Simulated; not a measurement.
Consider Na2Te in the anti-fluorite structure (space group Fm-3m, No. 225; a = 7.246 Å). Axes: x, y, z lie along the cube axes.

Method: PBEsol, PAW, 420 eV (no spin-orbit coupling).

Modification: every lattice vector is shortened by 2.50 %, atoms relaxed at fixed cell.

Question: Predict the stress tensor and what it implies for the stiffness.

Answer: Stress of the strained cell less that of the base (GPa, compression positive):
```
   1.81    0.00    0.00
   0.00    1.81    0.00
   0.00    0.00    1.81
```

Then B = −ΔP/(ΔV/V₀) with ΔV/V₀ = -0.0731 gives secant stiffness values (nonlinear terms included at this strain): B ≈ 25 GPa.

As a check, the harmonic strain energy −½ V₀ Δσ:ε is 13 meV/atom; the computed energy rise is 12 meV/atom.

Whether these cells are dynamically stable was not tested.
